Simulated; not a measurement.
CdSiAs₂ (I-42d, No. 122, 8 atoms in the cell; start mp-3078): properties by level of theory

```tsv
level (code)	lattice constant a (Å)	c axis length (Å)	bulk modulus (GPa)	cohesive energy (eV/atom)
PBE	5.973	11.084	59.1	2.94
PBEsol	___	___	67.2	3.34
r²SCAN	5.915	___	___	___
```

Question: Fill in the missing entries.

Answer: 
- PBEsol, lattice constant a (Å): 5.876
- PBEsol, c axis length (Å): 10.960
- r²SCAN, c axis length (Å): 10.943
- r²SCAN, bulk modulus (GPa): 68.3
- r²SCAN, cohesive energy (eV/atom): 3.07

Caveats: the bulk modulus is −V dP/dV from two relaxed cells at ±2 % in volume (PBE, PBEsol, r²SCAN); the relaxation could not lower the start's symmetry, so the cell can be a saddle point above a distorted one (PBE, PBEsol, r²SCAN). The program's density-functional and Hartree–Fock values are scalar-relativistic unless marked +SOC, with PAW data made under PBE.

Static lattice: no zero-point or thermal effects.

A start named mp-… is a Materials Project structure, which need not be a measured phase.
